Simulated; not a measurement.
CdSe under load (space group F-43m): band-edge transport data

Given:

```xyz
2
Lattice="0.0000 2.9854 2.9854 2.9854 0.0000 2.9854 2.9854 2.9854 0.0000" Properties=species:S:1:pos:R:3 pbc="T T T"
Cd     0.0000     0.0000     0.0000
Se     4.4781     4.4781     4.4781
```

Calculation: r2SCAN with spin-orbit coupling, rigid bands (plane waves, PAW). Condition of this run: hydrostatic pressure 5 GPa (the target of the relaxation), with the zinc-blende structure kept, though real CdSe turns to rock salt below this pressure. How the cell was made: cell and atoms relaxed with r2SCAN, then loaded as said.

```json
{
 "band_gap": "1.10 eV",
 "electron conductivity mass (300 K, dilute)": "0.111 mₑ",
 "hole conductivity mass (300 K, dilute)": "0.70 mₑ",
 "effective density of states N_c (300 K)": "8.7e17 cm⁻³",
 "effective density of states N_v (300 K)": "2.7e19 cm⁻³",
 "density_of_states_mass_electrons": "0.106 mₑ",
 "density_of_states_mass_holes": "1.05 mₑ",
 "Seebeck coefficient, n-type 1e19 cm⁻³, 300 K": "-70 μV/K",
 "best n-type power factor at 300 K for τ = 10 fs (best axis; densities from 1e16 to 1e21 cm⁻³ tried, whether or not they can be reached)": "1.26 μW/(cm·K²) at 3e18 cm⁻³",
 "Seebeck coefficient, p-type 1e19 cm⁻³, 300 K": "303 μV/K"
}
```

Rigid bands; masses and Seebeck coefficients take one relaxation time τ for all states and one kind of carrier; polarons and phonon drag are left out.
